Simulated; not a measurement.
## Ga(Sb,P) alloys, zinc blende start, 16-atom cells

Cells and atoms relaxed. Order is of the mixed sites (0 random, negative unlike neighbours favoured); cells of high symmetry are ordered arrangements. Sheared cells and those that changed their type are left out. Enthalpies are against end members in the zinc blende type.

Calculation: PBE (plane waves to 420 eV, PAW). Scalar-relativistic, without spin–orbit coupling; with elements this heavy it can move edges by tenths of an eV.

| site fractions | space group | order in the first shell | volume (Å³/atom) | mixing enthalpy (meV a site of the first mixed sublattice) | PBE gap (eV) |
|---|---|---|---|---|---|
| (1) Sb 0.625, P 0.375 | R3m | -0.07 | 26.42 | (withheld) | 0.00 |
| (2) Sb 0.875, P 0.125 | F-43m | -0.14 | 28.74 | 62 | 0.00 |
| (3) Sb 0.875, P 0.125 | F-43m | -0.14 | 28.74 | 62 | 0.00 |

**Question.** Complete the blanks.

**Answer.** 
- (1) Sb 0.625, P 0.375, mixing enthalpy (meV a site of the first mixed sublattice): 149
